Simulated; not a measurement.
# Cs2AgBiBr6, pressure series

Consider Cs2AgBiBr6 (space group Fm-3m, No. 225; a = 11.344 Å).

Cell and atoms are relaxed at each pressure.

All numbers come from r2SCAN, no SOC, earlier PAW set.

```csv
case,lattice parameter a,electron mass
base,11.344 Å,"0.36 mₑ along k, 0.27 mₑ across (at L)"
pressure −2 GPa,11.786 Å,"0.35 mₑ along k, 0.28 mₑ across (at L)"
pressure −1 GPa,(withheld),"0.36 mₑ along k, 0.27 mₑ across (at L)"
pressure 1.8 GPa,11.117 Å,"0.37 mₑ along k, 0.26 mₑ across (at L)"
pressure 4.2 GPa,10.895 Å,"0.37 mₑ along k, 0.26 mₑ across (at L)"
pressure 9 GPa,10.587 Å,"0.38 mₑ along k, 0.25 mₑ across (at L)"
pressure 18 GPa,10.213 Å,"0.38 mₑ along k, 0.24 mₑ across (at L)"
pressure 30 GPa,9.887 Å,"0.39 mₑ along k, 0.24 mₑ across (at L)"
pressure 45 GPa,9.602 Å,"0.39 mₑ along k, 0.24 mₑ across (at L)"
pressure 60 GPa,9.387 Å,–
```

Question: What belongs in the blanks?

Answer: 
- pressure −1 GPa, lattice parameter a: 11.522 Å

The mesh was chosen for an insulator and is coarse for the gapless case. Spin-orbit coupling, missing from the scalar runs, can matter with Bi. The levels and masses belong to the bands next to the band gap. Load acts through the strain it causes; cell and atoms are relaxed under it. Masses are band curvatures over ±0.01 Å⁻¹ around the edge. Along k means along the line from Γ to the band edge. No phonon test of stability was made. No other phases were tried under pressure. No Hubbard U is applied, and correlation can decide whether such a compound is a metal. All final runs are without spin polarisation.
